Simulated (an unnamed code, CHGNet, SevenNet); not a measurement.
GaSe (R3m, No. 160; start mp-11342; the layered γ polytype): properties by level of theory

| level (code) | equilibrium lattice constant a (Å) | lattice parameter c (Å) |
|---|---|---|
| CHGNet 0.3.0 (CHGNet) | 3.827 | 24.212 |
| SevenNet-0 (SevenNet) | 3.821 | 26.083 |
| LDA (unnamed code) | 3.715 | 23.465 |
| PBE (unnamed code) | 3.815 | 27.264 |
| PBE-D3(BJ) (unnamed code) | 3.772 | 23.816 |
| PBE-D4 (unnamed code) | 3.762 | 23.566 |

Caveats: the relaxation could not lower the start's symmetry, so the cell can be a saddle point above a distorted one (CHGNet 0.3.0, SevenNet-0, LDA, PBE, PBE-D3(BJ), PBE-D4). The unnamed code's density-functional and Hartree–Fock values are scalar-relativistic unless marked +SOC, with PAW data made under PBE.

Computed values are for the static lattice.

The start named mp-11342 is a Materials Project structure.

The unnamed code is a first-principles code.
